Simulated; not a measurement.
The starting structures come from a database of crystals and need not be the phases stable at ambient conditions.

Tunnelling through a barrier is set by its complex band structure: the current falls as exp(−2κd) with the smallest κ.

```
BaGaHSi
1.0
    4.27715     0.00000     0.00000
   -2.13857     3.70412     0.00000
    0.00000     0.00000     5.28470
Ba Ga Si H
1 1 1 1
Direct
  0.00000   0.00000   0.00095
  0.66667   0.33333   0.54272
  0.33333   0.66667   0.45864
  0.66667   0.33333   0.87139
```

Space group of this cell: P3m1. The cell is taken as given.

Transport runs along the normal of the first two printed cell vectors, the (001) plane of the conventional cell.

The gap is the functional's own, uncorrected, and κ follows it; spin-orbit coupling is left out. Mid-gap values are interpolated between the computed energies.

Q: State the band gap and the smallest decay constant κ at mid-gap according to r2SCAN run with an electronic-structure code.

A: Gap 0.81 eV on a 12×12×6 mesh; κ = 0.184 1/Å, at the zone centre.
